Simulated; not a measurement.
An input for a hypothetical hexagonal CoSi2 (the real compound is cubic, of the fluorite type), stretched by 1.6% in the plane from its relaxed cell and then relaxed only along c (Kohn–Sham DFT with the PBEsol functional, run with PAW and 420 eV plane waves, no spin-orbit coupling):

Input:
```yaml
crystal:
  lattice:
    - [4.1858936391, 0, 0]
    - [2.0929468195, 3.625090229, 0]
    - [0, 0, 2.4591569378]
  atoms:
    - { symbol: Co, position: [0, 0, 0] }
    - { symbol: Si, position: [0.3333333333, 0.3333333333, 0.5] }
    - { symbol: Si, position: [0.6666666667, 0.6666666667, 0.5] }
basis: { ecutwfc: 420, ecutrho_ratio: 4, xc_grid: 2, fft_grid_basis: typed }
kpoints: { mp_grid: { grid: [16, 16, 23] } }
hamiltonian:
  xc: pbesol
  dispersion: none
  pseudopotentials: { kind: paw }
scf: { occupations: { method: fermi_dirac, width: 0.1 } }
relax: { f_tol: 0.005, max_steps: 50, cell: { stress_tol: 0.01, fix: [a, b, gamma] } }
output: { forces: true, stress: true }
checkpoint: { write: state.ck, write_every: 1000 }
```

Problem. Which set-up lines will the program print for symmetry, k-points, plane waves at Γ and bands?

Solution. Space group P6/mmm (ITA 191) with 24 operations, k-points 360 of 5888, 723 plane waves at Γ, 17 bands.

Problem. And the final pressure?

Solution. -3.26 GPa (compression positive).

Each relaxation kept the symmetry of its starting cell; stability was not tested. No spin polarisation for CoSi2.
